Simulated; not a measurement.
Take W in the bcc (W type) structure (space group Im-3m, No. 229; relaxed with 0.1 eV smearing) as the base.

```yaml
crystal:
  lattice:
    - [-1.59190, 1.59190, 1.59190]
    - [1.59190, -1.59190, 1.59190]
    - [1.59190, 1.59190, -1.59190]
  atoms:
    - { symbol: W, position: [0.00000, 0.00000, 0.00000] }
```

Cartesian axes are those of the cell as printed.

All numbers come from Kohn–Sham DFT with the PBE functional, run with PAW and 420 eV plane waves, no spin-orbit coupling.

Base values:

| Item | Value |
|---|---|
| Volume per atom | 16.14 Å³ |

The change: biaxial strain −1.50 %, plane normal [001], relaxed out of plane (Cartesian); in-plane vectors clamped, the third vector and the atoms free.

**Question.** How does this affect the volume per atom?

**Answer.** The volume per atom decreases by 0.29 Å³, from 16.14 Å³ to 15.85 Å³.

**Question.** What does the calculation give for the energy relative to the base after the change?

**Answer.** The energy goes up by 13 meV/atom.

Stability against distortions was not tested. All final runs are without spin polarisation.
